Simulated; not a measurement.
zinc blende SiC, (001) cell, strained to GaN (held in plane at the lattice of GaN): strain +3.85 and +3.85 % in plane, -2.68 % along the normal after relaxing.

```yaml
crystal:
  lattice:
    - [3.21633, 0.00000, 0.00000]
    - [0.00000, 3.21633, 0.00000]
    - [0.00000, 0.00000, 4.26260]
  atoms:
    - { symbol: Si, position: [0.00000, 0.00000, 0.00000] }
    - { symbol: C, position: [0.50000, 0.00000, 0.25000] }
    - { symbol: Si, position: [0.50000, 0.50000, 0.50000] }
    - { symbol: C, position: [0.00000, 0.50000, 0.75000] }
```

Methods: PBE (plane waves to 420 eV, PAW); HSE06 (plane waves to 420 eV, PAW). Geometries and values that name no level are of the first. Spin–orbit coupling is left out; PBE gaps are too small against experiment. Its k-point mesh 10×10×7, Fermi–Dirac width 0.01 eV. HSE06 ran on meshes of its own (6×6×5); its edges and gaps are taken over the mesh and over extra points off it, mostly where PBE has its edges.

All levels ran on one geometry.

```json
[
 {"level": "PBE", "mesh": "10×10×7", "gap (eV)": "0.80", "valence edge over the mean potential (eV)": "7.19", "conduction edge (eV)": "7.99"},
 {"level": "HSE06", "mesh": "6×6×5", "gap (eV)": "?", "valence edge over the mean potential (eV)": "?", "conduction edge (eV)": "?"}
]
```

Problem. Complete the blanks.

Solution. 
- HSE06, gap (eV): 1.63
- HSE06, valence edge over the mean potential (eV): 6.61
- HSE06, conduction edge (eV): 8.24
